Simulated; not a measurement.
Input for (CdSe)8/(HgS)7 zinc blende (111) superlattice on HgS (CdSe and HgS held in this type, which need not be the stable form):

Input:
```yaml
crystal:
  lattice:
    - [4.236815387, 0.0, 0.0]
    - [-2.118407693, 3.669189756, 0.0]
    - [0.0, 0.0, 53.452495545]
  atoms:
    - { symbol: Cd, position: [0.0, 0.0, 0.0] }
    - { symbol: Se, position: [0.0, 0.0, 0.0512814] }
    - { symbol: Cd, position: [0.3333333, 0.6666667, 0.0683751] }
    - { symbol: Se, position: [0.3333333, 0.6666667, 0.1196565] }
    - { symbol: Cd, position: [0.6666667, 0.3333333, 0.1367503] }
    - { symbol: Se, position: [0.6666667, 0.3333333, 0.1880317] }
    - { symbol: Cd, position: [0.0, 0.0, 0.2051254] }
    - { symbol: Se, position: [0.0, 0.0, 0.2564068] }
    - { symbol: Cd, position: [0.3333333, 0.6666667, 0.2735006] }
    - { symbol: Se, position: [0.3333333, 0.6666667, 0.324782] }
    - { symbol: Cd, position: [0.6666667, 0.3333333, 0.3418757] }
    - { symbol: Se, position: [0.6666667, 0.3333333, 0.3931571] }
    - { symbol: Cd, position: [0.0, 0.0, 0.4102509] }
    - { symbol: Se, position: [0.0, 0.0, 0.4615322] }
    - { symbol: Cd, position: [0.3333333, 0.6666667, 0.478626] }
    - { symbol: Se, position: [0.3333333, 0.6666667, 0.5299074] }
    - { symbol: Hg, position: [0.6666667, 0.3333333, 0.5465436] }
    - { symbol: S, position: [0.6666667, 0.3333333, 0.5950791] }
    - { symbol: Hg, position: [0.0, 0.0, 0.6112577] }
    - { symbol: S, position: [0.0, 0.0, 0.6597933] }
    - { symbol: Hg, position: [0.3333333, 0.6666667, 0.6759718] }
    - { symbol: S, position: [0.3333333, 0.6666667, 0.7245074] }
    - { symbol: Hg, position: [0.6666667, 0.3333333, 0.7406859] }
    - { symbol: S, position: [0.6666667, 0.3333333, 0.7892215] }
    - { symbol: Hg, position: [0.0, 0.0, 0.8054] }
    - { symbol: S, position: [0.0, 0.0, 0.8539356] }
    - { symbol: Hg, position: [0.3333333, 0.6666667, 0.8701141] }
    - { symbol: S, position: [0.3333333, 0.6666667, 0.9186497] }
    - { symbol: Hg, position: [0.6666667, 0.3333333, 0.9348283] }
    - { symbol: S, position: [0.6666667, 0.3333333, 0.9833638] }
basis:
  ecutwfc: 420
  ecutrho_ratio: 4
  xc_grid: 2
kpoints:
  mp_grid: { grid: [9, 9, 1] }
hamiltonian:
  xc: pbe
  dispersion: none
  pseudopotentials: { kind: paw }
scf:
  n_extra_bands: 30
  occupations: { method: fermi_dirac, width: 0.01 }
output:
  forces: true
  stress: true
  eigenstates:
    kpoints:
      - [0, 0, 0]
      - [0, 0, 0.5]
      - [0.333333333333, 0.333333333333, 0]
      - [0.5, 0, 0]
    e_range: [-4.0, 6.0]
    localisation: true
relax:
  f_tol: 0.02
  max_steps: 60
  cell: { fix: [a, b, angles], stress_tol: 0.08 }
```

These are PBE (plane waves to 420 eV, PAW) values and carry that method's errors. No spin–orbit coupling. Its k-point mesh 9×9×1, Fermi–Dirac width 0.01 eV.

**Question.** What does the end of the output print (band table and long remarks left out, numbers rounded to eight decimals)?

**Answer.** 
```
SCF converged after 6 iterations
Free energy (F): -212808.882439 eV
Harris-Foulkes:  -212808.882439 eV  (|F-HF|=2.91e-10)
Internal energy: -212808.882095 eV  (E = F + TS)
E sigma→0 (E₀):  -212808.882267 eV
Entropy (-TS):   -0.000345 eV (-0.011 meV/atom)
Fermi energy:    7.382403 eV
--- Per-component energies (eV) ---
  E_band       = -10782.948619
  E_kinetic    = 9944.704804
  E_local      = -123892.256431  (includes V_loc(G=0)·N_el)
  E_nonlocal   = -3785.605710
  E_hartree    = 58815.269727
  E_xc         = -4461.083321
  E_vxc        = -4994.175396  (∫ρ·V_xc dr)
  E_paw        = -121768.462196  (= ΣΔE_a)
  E_vpaw       = -5686.160296  (= ΣTr[D̂ρ^β])
  E_aug_tail   = 0.001869  (compensation charges beyond the density's cutoff)
  E_ewald      = -27661.450836
  E_smearing   = -0.000345  (= −TS)
  E_closure    = 0.000000  (closes the sum)
  Σ components = -212808.882439   (vs F -212808.882439, Δ=0.00e0)
--- Forces (eV/Å), atoms counted from 1 ---
  atom   1  Cd     0.00000000     0.00000000    -0.00224526
  atom   2  Se    0.00000000     0.00000000     0.00331148
  atom   3  Cd     0.00000000     0.00000000     0.00246811
  atom   4  Se     0.00000000     0.00000000    -0.00314206
  atom   5  Cd     0.00000000     0.00000000     0.00522139
  atom   6  Se    0.00000000     0.00000000    -0.00490040
  atom   7  Cd     0.00000000     0.00000000     0.00558709
  atom   8  Se     0.00000000     0.00000000    -0.00515846
  atom   9  Cd     0.00000000     0.00000000     0.00472086
  atom  10  Se    0.00000000     0.00000000    -0.00490188
  atom  11  Cd     0.00000000     0.00000000     0.00415003
  atom  12  Se    0.00000000     0.00000000    -0.00350017
  atom  13  Cd     0.00000000     0.00000000     0.00298206
  atom  14  Se    0.00000000     0.00000000    -0.00267924
  atom  15  Cd     0.00000000     0.00000000     0.00124919
  atom  16  Se     0.00000000     0.00000000     0.00366957
  atom  17  Hg     0.00000000    0.00000000    -0.00787956
  atom  18  S     0.00000000     0.00000000     0.00162334
  atom  19  Hg     0.00000000    0.00000000    -0.00343139
  atom  20  S      0.00000000     0.00000000     0.00467607
  atom  21  Hg     0.00000000    0.00000000    -0.00011107
  atom  22  S     0.00000000     0.00000000     0.00131451
  atom  23  Hg     0.00000000     0.00000000     0.00017151
  atom  24  S     0.00000000    0.00000000    -0.00059930
  atom  25  Hg     0.00000000     0.00000000    -0.00008735
  atom  26  S      0.00000000    0.00000000    -0.00140135
  atom  27  Hg     0.00000000    0.00000000    -0.00082585
  atom  28  S      0.00000000     0.00000000     0.00057900
  atom  29  Hg     0.00000000     0.00000000    -0.00105585
  atom  30  S     0.00000000     0.00000000     0.00020573
  max |Σ_I F_I| component: 1.08e-5 eV/Å
--- Stress (GPa, compression-positive) ---
        1.491269      0.000000       0.000000
       0.000000       1.491269       0.000000
        0.000000       0.000000       0.007136
  P = ⅓ Tr σ = 0.9966 GPa (9.966 kbar)
--- Relaxed structure (5 steps of the walk, 5 accepted, 1 SCFs on fresh bases) ---
  F+E_penalty+E_count = -212808.88243945 eV   max|allowed force component| = 7.880e-3 eV/Å   (the final SCF, on the basis selected at the relaxed cell)
  cell:  # Å, volume = 833.8677 Å³
    - [4.23681539, 0.0, 0.0]
    - [-2.11840769, 3.66918976, 0.0]
    - [0.0, 0.0, 53.63983703]
  atoms:
    - { symbol: Cd, position: [0.0, 0.0, -0.00096782] }
    - { symbol: Se, position: [0.0, 0.0, 0.04898450] }
    - { symbol: Cd, position: [0.33333333, 0.66666667, 0.06773265] }
    - { symbol: Se, position: [0.33333333, 0.66666667, 0.11751068] }
    - { symbol: Cd, position: [0.66666667, 0.33333333, 0.13625890] }
    - { symbol: Se, position: [0.66666667, 0.33333333, 0.18605017] }
    - { symbol: Cd, position: [0.0, 0.0, 0.20480311] }
    - { symbol: Se, position: [0.0, 0.0, 0.25459804] }
    - { symbol: Cd, position: [0.33333333, 0.66666667, 0.27335193] }
    - { symbol: Se, position: [0.33333333, 0.66666667, 0.32314728] }
    - { symbol: Cd, position: [0.66666667, 0.33333333, 0.34189940] }
    - { symbol: Se, position: [0.66666667, 0.33333333, 0.39169523] }
    - { symbol: Cd, position: [0.0, 0.0, 0.41045655] }
    - { symbol: Se, position: [0.0, 0.0, 0.46025926] }
    - { symbol: Cd, position: [0.33333333, 0.66666667, 0.47903830] }
    - { symbol: Se, position: [0.33333333, 0.66666667, 0.52883035] }
    - { symbol: Hg, position: [0.66666667, 0.33333333, 0.54881806] }
    - { symbol: S, position: [0.66666667, 0.33333333, 0.59656922] }
    - { symbol: Hg, position: [0.0, 0.0, 0.61297018] }
    - { symbol: S, position: [0.0, 0.0, 0.66109952] }
    - { symbol: Hg, position: [0.33333333, 0.66666667, 0.67744964] }
    - { symbol: S, position: [0.33333333, 0.66666667, 0.72562262] }
    - { symbol: Hg, position: [0.66666667, 0.33333333, 0.74193323] }
    - { symbol: S, position: [0.66666667, 0.33333333, 0.79014430] }
    - { symbol: Hg, position: [0.0, 0.0, 0.80642093] }
    - { symbol: S, position: [0.0, 0.0, 0.85466055] }
    - { symbol: Hg, position: [0.33333333, 0.66666667, 0.87089333] }
    - { symbol: S, position: [0.33333333, 0.66666667, 0.91915508] }
    - { symbol: Hg, position: [0.66666667, 0.33333333, 0.93544002] }
    - { symbol: S, position: [0.66666667, 0.33333333, 0.98378569] }
```

Cost: around 15 core-minutes (rough).
